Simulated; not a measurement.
Consider Bi in the A7 type structure (space group R-3m, No. 166; a = 4.533 Å, c = 11.654 Å (hexagonal axes)).

Method: PBE-D3(BJ) (plane waves to 420 eV, PAW, no spin-orbit coupling).

For the base:

- In-plane lattice parameter a = 4.684 Å
- Shortest interatomic distance = 3.091 Å

Now apply this change: a free-standing slab of 1 layer (2 atoms, 2 a layer) is cut normal to the stacking axis, with 15 Å of vacuum and the in-plane cell relaxed.

Task: Estimate the effect on the excess energy per area of both faces, in-plane lattice parameter a and shortest interatomic distance.

Result: The excess energy per area of both faces (slab less bulk energy over the cell's area: twice a surface energy) is 1.38 J/m²; the in-plane lattice parameter a shrinks by 1.397 Å, from 4.684 Å to 3.287 Å; the shortest interatomic distance drops by 0.0304 Å to 3.060 Å.

Slab and bulk use different k-meshes, which limits the precision of the excess energy. No phonon test of stability was made.

The program is a quantum-chemistry and plane-wave code.
